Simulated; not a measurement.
**ZrGeSe, element substitutions**

Start from ZrGeSe (space group P4/nmm, No. 129; a = 3.683 Å, c = 8.258 Å).

Each row replaces one element on all its sites; cell and atoms are relaxed.

Calculations: PBEsol (plane waves to 420 eV, PAW, no SOC).

| change | c/a ratio | lattice parameter a |
|---|---|---|
| base | 2.242 | 3.683 Å |
| Se → Br | 2.712 | 3.613 Å |
| Zr → Mo | 2.676 | 3.419 Å |
| Ge → Pb | 2.074 | 4.037 Å |

No phonon test of stability was made. As relaxed here, ZrGeBr, MoGeSe and ZrPbSe are hypothetical phases, not in the database extracts checked. The final runs are not spin-polarised. ZrGeBr and MoGeSe kept the space group but stretched markedly along c on relaxing, and may have left the parent's structure type. ZrGeBr has a high density of states at the Fermi level and may be magnetic at this level.

The program is a quantum-chemistry and plane-wave code.
